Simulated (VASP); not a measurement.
# Pt: transverse stress against strain

Pt (fcc, Fm-3m, 15.595 Å³/atom and stress up to 0.23 GPa in the relaxed cell, cube axes along x, y and z) under an equal strain ε along x and y, with z held. PBE in VASP (plane waves, PAW), 480 eV, 20×20×20 Γ-centred mesh, Methfessel-Paxton smearing 0.10 eV. Stress is positive for a compressed cell.

Here s stands for strain and y for stress zz.

```
strain (%)  stress zz (GPa)
----------  ---------------
-3.00                     ?
-1.50                  7.36
-1.00                  4.87
-0.50                  2.50
0.00                   0.23
0.50                  -1.92
1.00                  -3.98
1.50                  -5.95
```

Problem. Using a straight line, estimate the missing y at s = -3.00 from the other rows, showing the fit.

Solution. Means: s 0, y 0.444. About the means, the sum of products is -31.025 and the sum of squares of s is 7.0000; the slope is their ratio. Least squares gives y = 0.444 - 4.4321·s. Residuals (row less fit): 0.268, -0.006, -0.160, -0.214, -0.148, 0.008, 0.254; standard error 0.214 (degrees of freedom: 5). The slope gives the elastic constant 2C12 = about 440 GPa. At the withheld row, y = 0.444 - 4.4321 × (-3.0) = 13.740 GPa. The calculation gives 15.64 GPa, 1.900 GPa above the prediction (8.8 % of the range of y in the table). The row lies outside the fitted rows, so this is an extrapolation. From the scatter of the fitted rows alone, a prediction at this place has a standard error of 0.334 GPa, so the miss is 5.7 times that.

A polynomial of degree 2 through the 12 other runs of the series gives 15.51 there, so most of the miss is curvature that the fit leaves out. In a metal these values are sensitive to mesh and smearing; energies are taken to zero smearing, stresses follow the free energy. The runs aren't spin-polarised. Spin-orbit coupling is left out, which can shift these values for the heavy elements here. Rows are the converged runs of the series near zero and its far end; series whose fitted rows scatter by over a few per cent of the range, as at a crossing or softening among them, aren't shown in this form, nor equations of state whose B0' disagrees with the runs' pressures. Most that stay on the fit to the last digits aren't either.
